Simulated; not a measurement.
Base system: MgTe in the wurtzite structure (space group P6_3mc, No. 186; a = 4.5614 Å, c = 7.4119 Å).

Structures relaxed with PBEsol, without spin-orbit coupling.

Base:

Simulated powder pattern, Cu Kα1, λ = 1.54056 Å (kinematic, ideal powder, no thermal factors, no anomalous dispersion; the 10 strongest lines at most, above 2 %, up to 2θ = 90°):

```csv
2θ (°),I/Imax (%),hkl
22.49,45,(100)
23.99,37,(002)
25.53,100,(101)
33.12,24,(102)
39.48,41,(110)
43.15,43,(103)
46.73,36,(112)
47.61,18,(201)
59.91,16,(203)
74.14,17,(213)
```

Modification: every lattice vector is stretched by 2.40 %; the atoms relax in the strained cell.

After the change:

Simulated powder pattern, Cu Kα1, λ = 1.54056 Å (kinematic, ideal powder, no thermal factors, no anomalous dispersion; the 10 strongest lines at most, above 2 %, up to 2θ = 90°):

```json
[
 {"2θ (°)": "21.95", "I/Imax (%)": "45", "hkl": "(100)"},
 {"2θ (°)": "23.42", "I/Imax (%)": "37", "hkl": "(002)"},
 {"2θ (°)": "24.92", "I/Imax (%)": "100", "hkl": "(101)"},
 {"2θ (°)": "32.32", "I/Imax (%)": "24", "hkl": "(102)"},
 {"2θ (°)": "38.52", "I/Imax (%)": "41", "hkl": "(110)"},
 {"2θ (°)": "42.09", "I/Imax (%)": "44", "hkl": "(103)"},
 {"2θ (°)": "45.57", "I/Imax (%)": "37", "hkl": "(112)"},
 {"2θ (°)": "46.42", "I/Imax (%)": "18", "hkl": "(201)"},
 {"2θ (°)": "58.36", "I/Imax (%)": "16", "hkl": "(203)"},
 {"2θ (°)": "72.12", "I/Imax (%)": "17", "hkl": "(213)"}
]
```

The indices refer to the base's conventional cell; one index is shown for lines that coincide.

Whether these cells are dynamically stable was not tested.
